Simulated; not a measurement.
**Rutile ZnF2**

Method: r²SCAN (PAW).

Run with plane-wave cutoff 560 eV, 8×8×12 k mesh (along the axes of the cell as run), Fermi–Dirac smearing 0.01 eV, scalar-relativistic PAW data made under PBE.

Cell (measured lattice):

```xyz
6
Lattice="4.7040 0.0000 0.0000 0.0000 4.7040 0.0000 0.0000 0.0000 3.1340" Properties=species:S:1:pos:R:3 pbc="T T T"
Zn     0.0000     0.0000     0.0000
Zn     2.3520     2.3520     1.5670
F      1.4225     1.4225     0.0000
F      3.7745     0.9295     1.5670
F      0.9295     3.7745     1.5670
F      3.2815     3.2815     0.0000
```

For rutile ZnF2, the band gap is 4.25 eV (direct).

Measured, for comparison: band gap 7.5 ± 0.5 eV (temperature not stated, midpoint of the printed range; as tabulated in Kurzydłowski et al. (2020), arXiv:1912.01850). Computed (rounded) less measured: band gap not scored (a reference that its source doubts or gives as a wide range).

Note: cell and atoms aren't relaxed at this level (largest force component 0.03 eV/Å, pressure -0.4 GPa).

Static lattice: no zero-point or thermal effects.
